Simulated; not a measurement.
Data:

```
CuPt
1.0
    2.79742     0.00000     0.00000
    1.39871     2.42263     0.00000
    1.39871    -0.80754     4.11509
Cu Pt
1 1
Direct
  0.00000   0.00000   0.00000
  0.00000   0.50000   0.50000
```

No spin polarisation.

The values are results of plane-wave PAW DFT at the PBEsol level (unnamed code 420 eV), no spin-orbit coupling, not measurements. Γ-centred 25×25×25 mesh, Fermi–Dirac width 0.1 eV.

Task: Predict the band gap and pressure.

Result: 
- Band gap: zero
- Pressure (mean of the normal stresses, compression positive): -7.7 GPa

The cells carry an imposed strain or load. Stability against distortions was not tested. The final runs are not spin-polarised. The cell was made from CuPt (space group R-3m, No. 166; a cell from a computed database, its experimental status unchecked) by this change: biaxial strain +3.59 %, plane normal [001], relaxed out of plane.
